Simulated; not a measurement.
Start of a relaxation of MoS2 on SiC-ML (MoS2 trigonal-prismatic (1H); facing atoms over hollows or bridges; SiC-ML a predicted or substrate-bound sheet, here free; layers strained to one cell):

```xyz
5
Lattice="3.0912 0.0000 0.0000 -1.5456 2.6771 0.0000 0.0000 0.0000 24.4700" Properties=species:S:1:pos:R:3 pbc="T T T"
Si     0.0000     1.7847     9.0000
C      1.5456     0.8924     9.0000
S      0.0000     0.0000    12.3500
Mo     0.0000     1.7847    13.9100
S      0.0000     0.0000    15.4700
```

Computed with PBE+D3(BJ) (plane waves to 420 eV, PAW). Spin–orbit coupling is left out; the runs are not spin-polarised. Its k-point mesh 12×12×1, Fermi–Dirac width 0.01 eV. A dipole correction is on.

Held fixed: the whole cell; free forces relaxed under 0.012 eV/Å.

**Question.** What does it relax into, and how much energy is released?

**Answer.** The energy falls by 0.025 eV, and the end has space group P3m1, which the start had and the run cannot lower; the largest move of an atom within the cell is 0.111 Å (Si1).

```xyz
5
Lattice="3.0912 0.0000 0.0000 -1.5456 2.6771 0.0000 0.0000 0.0000 24.4700" Properties=species:S:1:pos:R:3 pbc="T T T"
Si     0.0000     1.7847     9.1106
C      1.5456     0.8924     9.0935
S      0.0000     0.0000    12.2532
Mo     0.0000     1.7847    13.8415
S      0.0000     0.0000    15.4312
```
